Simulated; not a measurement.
Polymorphs of CdTe, PBEsol with spin-orbit coupling, rigid bands; geometry: cell and atoms relaxed with PBEsol.
- F-43m, primitive cell of 2: a = b = c = 4.5886 Å, α = β = γ = 60.00°
- P6_3mc, primitive cell of 4: a = 4.583 Å, b = 4.583 Å, c = 7.516 Å, α = 90.00°, β = 90.00°, γ = 120.00°

```tsv
Space group	volume per atom (Å³)	band gap	hole conductivity mass	Seebeck coefficient, p-type 1e19 cm⁻³
F-43m	34.2	0.38 eV	…	265 μV/K
P6_3mc	34.2	0.42 eV	0.62 mₑ	…
```

**Question.** Complete the blanks.

**Answer.** 
- F-43m, hole conductivity mass: 0.54 mₑ
- P6_3mc, Seebeck coefficient, p-type 1e19 cm⁻³: 263 μV/K

Masses are for dilute carriers at 300 K, harmonic means over directions unless an axis is named. Seebeck coefficients are for the stated density at 300 K, with one relaxation time for all states and whether or not that doping can be reached.

CdTe (P6_3mc) is not the form stable at room temperature and pressure; it is a metastable, high-pressure, high- or low-temperature or hypothetical form.
